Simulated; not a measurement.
Consider a (110) superlattice of 2 layers of C and 16 of BN (both in the zinc blende type), in-plane lattice that of C; the cell holds C4B16N16.

The numbers are results of PBE (plane waves to 420 eV, PAW), not measurements. Spin–orbit coupling is left out; PBE gaps are too small against experiment. Its k-point mesh 9×7×1, Fermi–Dirac width 0.01 eV.

Predict its period and gap.


- period = 23.13 Å
- in-plane lattice vector = 2.525 Å
- strain of bulk BN held on this lattice, in plane and along the normal = -1.47 %, then +0.34 %
- PBE gap of the superlattice over the mesh and listed points off it = 3.75 eV
